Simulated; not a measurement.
**H on the 1x1 (10-10) surface of wurtzite ZnO (cut with top plane O + Zn), one in a 2x1 cell, started at the site 'hollow O'**

Host crystal: wurtzite ZnO, with a band gap (PBE, scalar-relativistic without spin-orbit coupling).

Level of theory: PBE (plane waves to 420 eV, PAW).

Set-up: 33 atoms, 9.4 Å thick at the start under the adsorbate (thin: gaps and levels are the slab's own); mesh 3x4x1; 0.01 eV smearing; dipole correction on; 16 atoms held, the rest relaxed; no symmetry held; spin-polarised, no spin-orbit, no U, no dispersion correction. The starting moment vanished. At the end it is bonded to O. In PBE it is, or lies within 0.03 eV of, the lowest of the starts that converged.

```
Item                                                                                                                                              Value
--------------------------------------------------------------------------------------  ---------------------------------------------------------------
adsorption energy against ½ H2(g)                                                                                                             -0.006 eV
change of the step from the bottom to the top vacuum level, against the clean slab                                                             -1.62 eV
energy released by relaxation                                                                                                                   1.93 eV
height of the binding atom over the mean of the host atoms within 0.3 Å of the top one                                                       1.700 bohr
magnetic moment of the cell                                                                                                                     0.00 μB
nearest host atoms of the binding atom                                                                          O at 0.98 Å, Zn at 2.56 Å, Zn at 2.62 Å
largest move of a host atom                                                                                                                      0.21 Å
note                                                                                    in the relaxation the adsorbate left its starting site by 1.2 Å
cost                                                                                                                            roughly 60 core-minutes
```

A negative adsorption energy means that the adsorbate is more stable on the surface than in its reference. Here it is close to zero, and its sign is not settled: the electron that H brings partly fills the slab's conduction band, which the mesh samples coarsely.
